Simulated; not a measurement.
Levels about the gap of amorphous Si$_{30}$N$_{40}$Mo (71 atoms in a cell of 807 Å³, 3.09 g/cm³; zone centre alone, so wide bands show as single levels with stretches between that a denser mesh fills), at the geometry that PBE relaxed, where it gives 0.1 GPa on a denser mesh. The participation number counts the atoms over which a state spreads; weights are charges in smoothed Voronoi cells. The levels come from a single point, so bond lengths are those of that geometry. Method of the levels: PBE, scalar-relativistic without spin-orbit coupling. Sampling: the zone centre alone; Fermi-Dirac width 0.02 eV; no spin polarisation. The usual formal charges leave 6 electrons over, so the level spacing at the Fermi energy parts defect or band states and needn't be the band gap. At PBE the levels at both edges of the gap are centred on the Mo atom and its surroundings, and the nearest levels spread over more than ten atoms lie at -0.79 eV (filled) and +2.36 eV (empty) from the highest filled level at the zone centre.

A CHGNet melt-quench gave the starting glass, which DFT then relaxed. N atoms were pushed apart under 1.9 Å during the dynamics, to hinder bonds among them. The hot cell started wider than the set density and was brought back towards it in steps. It is the lowest in DFT energy of 2 quenches. It is a model cell: composition and starting density were chosen by hand, and all elements were melted together. No dispersion term was used. Its density started from a set value of 3.09 and ended at 3.09 g/cm³. The quench (nominally 380 K/ps over its main leg) was far faster than any real one, so the model tends to hold more defects than a real film. A cell of this size samples the disorder only roughly. The volume was free in the relaxation, at fixed shape. Stress components on the final sampling reach 5.3 GPa. On a 2×2×2 Γ-centred mesh force components of up to 0.17 eV/Å stay, since the relaxation ran on the zone centre alone.

| E - E(highest filled), eV | filling | participation number | largest on | weight N | weight Si | weight Mo |
|---|---|---|---|---|---|---|
| -1.12 | filled | 23.7 | N, 3 neighbours | 0.84 | 0.16 | 0.01 |
| -1.07 | filled | 13.1 | N, 3 neighbours | 0.83 | 0.15 | 0.02 |
| -0.86 | filled | 12.4 | N, 2 neighbours | 0.88 | 0.11 | 0.01 |
| -0.81 | filled | 21.1 | N, 3 neighbours | 0.85 | 0.15 | 0.00 |
| -0.79 | filled | 12.3 | N, 2 neighbours | 0.88 | 0.11 | 0.01 |
| -0.32 | filled | 7.5 | Mo, 5 neighbours | 0.45 | 0.25 | 0.30 |
| 0.00 | filled | 8.3 | Mo, 5 neighbours | 0.48 | 0.27 | 0.25 |
| 0.84 | empty | 3.5 | Mo, 5 neighbours | 0.36 | 0.12 | 0.52 |
| 1.83 | empty | 6.3 | Mo, 5 neighbours | 0.34 | 0.32 | 0.34 |
| 2.13 | empty | 4.1 | Mo, 5 neighbours | 0.35 | 0.17 | 0.48 |
| 2.36 | empty | 18.5 | Si, 4 neighbours | 0.41 | 0.57 | 0.02 |
| 2.76 | empty | 33.0 | Si, 4 neighbours | 0.44 | 0.52 | 0.04 |
| 2.94 | empty | 6.9 | Mo, 5 neighbours | 0.36 | 0.29 | 0.35 |
| 3.16 | empty | 28.9 | Si, 4 neighbours | 0.44 | 0.53 | 0.02 |

Most localised among these is the empty level at +0.84 eV, on a Mo atom, which has 5 neighbours (N 2.03 Å, N 2.07 Å, N 2.07 Å, N 2.12 Å, Si 2.39 Å).
